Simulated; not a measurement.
# wurtzite ZnO (0 0 1) on wurtzite GaN (0 0 1) (film strained to the substrate, started from cuts of the bulks and a machine-learned relaxation; metallic at this level, with no gap by band count; slabs Ga6N6 and Zn6O6, both stoichiometric)

A periodic stack without vacuum, wurtzite ZnO (0 0 1) on wurtzite GaN (0 0 1) (film strained to the substrate, started from cuts of the bulks and a machine-learned relaxation; metallic at this level, with no gap by band count; slabs Ga6N6 and Zn6O6, both stoichiometric): substrate slab Ga6N6, film Zn6O6, surface cells [[0, -1], [1, 0]] and [[-1, -1], [0, -1]], film strained by -1.9 and -1.9 %, outermost planes N/Ga and O/Zn as cut, which need not be the usual terminations.

The start was prepared with a machine-learned potential, and the result is one local minimum, with the in-plane cell held and forces under 0.04 eV/Å.

Computed with PBE (plane waves to 420 eV, PAW). Scalar-relativistic, without spin–orbit coupling; the runs are not spin-polarised; PBE gaps are too small against experiment. Its k-point mesh 8×8×1, Fermi–Dirac width 0.05 eV.

| Property | Result |
|---|---|
| interface area | 9.0 Å² |
| period | 31.96 Å |
| heights between the nearest atoms of the two slabs at the two interfaces | 1.95 and 2.00 Å |
| N–Zn contacts across the interfaces within 1.22 times the sum of covalent radii | 1, mean 2.00 Å |
| Ga–O contacts across the interfaces within 1.22 times the sum of covalent radii | 1, mean 1.95 Å |
| two interfaces | unlike, so that offsets are their mean |

```
CELL_PARAMETERS angstrom
      3.21835     0.00050     0.03294
      1.60920     2.78742    -0.07516
      1.26013    -1.73028    32.05098
ATOMIC_POSITIONS crystal
  Ga 0.90356 0.55497 0.05327
  Ga 0.48911 0.30333 0.13514
  N  0.84073 0.61837 0.11669
  N  0.58853 0.20316 0.03489
  Ga 0.74111 0.71843 0.21695
  Ga 0.32615 0.46678 0.29876
  N  0.67788 0.78175 0.28025
  N  0.42618 0.36651 0.19845
  Ga 0.57745 0.88206 0.38060
  Ga 0.16246 0.63013 0.46201
  N  0.51369 0.94559 0.44399
  N  0.26262 0.53009 0.36207
  Zn 0.74303 0.38214 0.54738
  Zn 0.99187 0.80055 0.63222
  O  0.68267 0.44290 0.60807
  O  0.10099 0.69112 0.52287
  Zn 0.57336 0.55151 0.71700
  Zn 0.82126 0.96983 0.80178
  O  0.51154 0.61258 0.77794
  O  0.93031 0.86113 0.69308
  Zn 0.40301 0.72132 0.88662
  Zn 0.65069 0.14040 0.97218
  O  0.34160 0.78253 0.94764
  O  0.75993 0.03099 0.86278
```
